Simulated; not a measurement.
Consider this model of liquid or glassy (it is in mid-quench) hafnium silicate (Hf$_{14}$O$_{35}$Si$_{4}$). The frame is taken from the quench, at a set temperature of 2392 K (mean kinetic temperature of the ramp that ends there 2646 K), run with the CHGNet potential and a short-range wall. O atoms were pushed apart under 1.9 Å during the dynamics, to hinder bonds among them. The volume is set by the preparation, not predicted. It is a model cell: composition and starting density were chosen by hand, and all elements were melted together. Formal charges leave 2 electrons over. The stretch lasted under a few ps.

```yaml
crystal:
  lattice:
    - [8.91219, 0.00000, 0.00000]
    - [0.00000, 8.91219, 0.00000]
    - [0.00000, 0.00000, 8.91219]
  atoms:
    - { symbol: Hf, position: [0.96516, 0.35937, 0.76805] }
    - { symbol: Hf, position: [0.53407, 0.37236, 0.33462] }
    - { symbol: Hf, position: [0.19006, 0.27728, 0.48014] }
    - { symbol: Hf, position: [0.14949, 0.99435, 0.91779] }
    - { symbol: Hf, position: [0.19945, 0.83437, 0.25927] }
    - { symbol: Hf, position: [0.55728, 0.21519, 0.70755] }
    - { symbol: Hf, position: [0.36585, 0.22429, 0.99795] }
    - { symbol: Hf, position: [0.51546, 0.85929, 0.81110] }
    - { symbol: Hf, position: [0.48907, 0.72840, 0.52870] }
    - { symbol: Hf, position: [0.25627, 0.60783, 0.74706] }
    - { symbol: Hf, position: [0.13940, 0.47419, 0.09522] }
    - { symbol: Hf, position: [0.65689, 0.53692, 0.94029] }
    - { symbol: Hf, position: [0.80406, 0.57029, 0.45241] }
    - { symbol: Hf, position: [0.96699, 0.98276, 0.46328] }
    - { symbol: O, position: [0.41332, 0.05847, 0.85681] }
    - { symbol: O, position: [0.38592, 0.25594, 0.56923] }
    - { symbol: O, position: [0.91898, 0.87403, 0.00270] }
    - { symbol: O, position: [0.12432, 0.19210, 0.96437] }
    - { symbol: O, position: [0.70343, 0.22450, 0.33533] }
    - { symbol: O, position: [0.17798, 0.99793, 0.42133] }
    - { symbol: O, position: [0.57964, 0.70628, 0.02483] }
    - { symbol: O, position: [0.27875, 0.82793, 0.83638] }
    - { symbol: O, position: [0.74164, 0.29460, 0.62794] }
    - { symbol: O, position: [0.25754, 0.44920, 0.31296] }
    - { symbol: O, position: [0.51597, 0.95021, 0.60978] }
    - { symbol: O, position: [0.05588, 0.64441, 0.83564] }
    - { symbol: O, position: [0.89553, 0.53490, 0.65763] }
    - { symbol: O, position: [0.84218, 0.17610, 0.07169] }
    - { symbol: O, position: [0.00848, 0.18465, 0.62259] }
    - { symbol: O, position: [0.94961, 0.41782, 0.96733] }
    - { symbol: O, position: [0.99956, 0.19195, 0.32827] }
    - { symbol: O, position: [0.64461, 0.52387, 0.18146] }
    - { symbol: O, position: [0.66508, 0.72698, 0.37735] }
    - { symbol: O, position: [0.57989, 0.50785, 0.49958] }
    - { symbol: O, position: [0.44955, 0.24572, 0.17857] }
    - { symbol: O, position: [0.14071, 0.67755, 0.11774] }
    - { symbol: O, position: [0.98112, 0.76505, 0.37372] }
    - { symbol: O, position: [0.56556, 0.32596, 0.89294] }
    - { symbol: O, position: [0.77097, 0.71572, 0.81056] }
    - { symbol: O, position: [0.30077, 0.48795, 0.95316] }
    - { symbol: O, position: [0.20615, 0.00540, 0.12839] }
    - { symbol: O, position: [0.50197, 0.60782, 0.76563] }
    - { symbol: O, position: [0.00732, 0.90680, 0.70260] }
    - { symbol: O, position: [0.69793, 0.02642, 0.87452] }
    - { symbol: O, position: [0.26494, 0.67713, 0.54868] }
    - { symbol: O, position: [0.43115, 0.78976, 0.28152] }
    - { symbol: O, position: [0.90779, 0.44217, 0.27131] }
    - { symbol: O, position: [0.13847, 0.44112, 0.67857] }
    - { symbol: O, position: [0.66094, 0.94691, 0.16103] }
    - { symbol: Si, position: [0.85478, 0.24882, 0.24447] }
    - { symbol: Si, position: [0.60989, 0.74794, 0.20696] }
    - { symbol: Si, position: [0.93613, 0.78808, 0.80943] }
    - { symbol: Si, position: [0.79505, 0.00110, 0.03796] }
```

Calculation: PBE, scalar-relativistic without spin-orbit coupling (plane waves to 420 eV, PAW). Sampling: the zone centre alone; Fermi-Dirac width 0.1 eV; no spin polarisation.

**Question.** What static pressure (without the ions' kinetic part) does the frame have on this sampling and cutoff?

**Answer.** 5.08 GPa

**Question.** Which atoms bear the largest forces, and how large is the r.m.s. force component?

**Answer.** O48 (5.76 eV/Å along [0.57, -0.58, -0.58]), O21 (5.66 eV/Å along [-0.42, 0.88, 0.20]), Si52 (5.63 eV/Å along [-0.16, -0.87, 0.47]), O18 (5.34 eV/Å along [0.26, 0.95, -0.18]), Si53 (5.21 eV/Å along [-0.95, 0.20, -0.25]), Hf13 (5.20 eV/Å along [0.88, -0.45, 0.12]), Hf1 (5.01 eV/Å along [-0.57, -0.45, -0.69]), Hf4 (4.94 eV/Å along [-0.15, -0.91, -0.38]). The r.m.s. component is 1.90 eV/Å.
